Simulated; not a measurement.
Consider PbTiO3 in the cubic perovskite structure (space group Pm-3m, No. 221; a = 3.936 Å). Axes: x, y, z lie along the cube axes.

The values are results of r2SCAN/PAW, scalar-relativistic without spin-orbit coupling, earlier PAW set, not measurements.

The change: the cell is scaled by 1.0120 in all directions; the atoms relax in the strained cell.

Predict the stress tensor and what it implies for the stiffness.

Stress of the strained cell less that of the base (GPa, compression positive):
```
  -6.37    0.00    0.00
   0.00   -6.37    0.00
   0.00    0.00   -6.37
```

Then B = −ΔP/(ΔV/V₀) with ΔV/V₀ = 0.0364 gives secant stiffness values (nonlinear terms included at this strain): B ≈ 175 GPa.

As a check, the harmonic strain energy −½ V₀ Δσ:ε is 8.7 meV/atom; the computed energy rise is 9.1 meV/atom.

No phonon test of stability was made. All final runs are without spin polarisation. Many cubic perovskites are stable only at high temperature; tilts and polar distortions were not tested. This is not the structure that PbTiO3 has at room temperature and ambient pressure.
